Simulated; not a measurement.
Results of revPBE (plane waves, PAW) for rutile NiF₂.

Settings: plane-wave cutoff 520 eV, 8×8×12 k mesh (along the axes of the cell as run), Fermi–Dirac smearing 0.01 eV, spin-polarised with parallel moments, scalar-relativistic PAW data made under PBE.

Computed at the level's own relaxed cell.

### Question
Give the computed volume per atom, band gap and lattice constant a.

### Answer

volume per atom: 12.00 Å³/atom
band gap: 0.88 eV (direct)
lattice constant a: 4.783 Å

Note: the magnetic order was assumed, not searched for or taken from measurement; the volume lies 8 % above that of the published cell; without U or exact exchange, gaps and moments of open d shells tend to come out too small; the bulk modulus comes from volumes at which shape and atoms were relaxed.

Computing time: very roughly 25 core-minutes.
